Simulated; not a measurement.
## Effect of strain tensor (xx, yy, zz, yz, xz, xy) = (−0.40, −0.81, −1.97, −0.09, +0.93, −0.05) % on TaN

Base system: TaN in the rock salt structure (space group Fm-3m, No. 225; a = 4.417 Å). Axes: x, y, z lie along the cube axes.

One thing is altered: the symmetric strain tensor [-0.0040 -0.0004 0.0093; -0.0004 -0.0081 -0.0009; 0.0093 -0.0009 -0.0197], atoms relaxed at fixed cell.

Calculations: unnamed code, PBE, PAW, cutoff 420 eV, scalar-relativistic without spin-orbit coupling. k-mesh 18×18×18 (Γ-centred); smearing 0.05 eV (Fermi–Dirac).

```json
[
 {"quantity": "space group", "base": "Fm-3m (No. 225)", "changed": "P-1 (No. 2)", "shift": "–"},
 {"quantity": "shortest interatomic distance", "base": "2.209 Å", "changed": "2.165 Å", "shift": "-0.0434 Å"},
 {"quantity": "energy relative to the base (free energy F)", "base": "0 meV/atom", "changed": "+15 meV/atom", "shift": "+15 meV/atom"},
 {"quantity": "band gap", "base": "zero", "changed": "zero", "shift": "–"},
 {"quantity": "stress (xx, yy, zz, yz, xz, xy; compression positive) (rough)", "base": "–", "changed": "(7.2, 9.6, 17.9, 0.1, -1.2, 0.0) GPa", "shift": "–"}
]
```

Cost of the whole job for the changed cell (relaxation, final SCF and bands): very roughly 100 core-seconds.

Without a gap, meshes like the base's 18×18×18 leave anisotropic stresses uncertain by several tenths of a GPa, and small strain energies with them. Stability against distortions was not tested. The final runs are not spin-polarised. This is not the structure that TaN has at room temperature and ambient pressure.
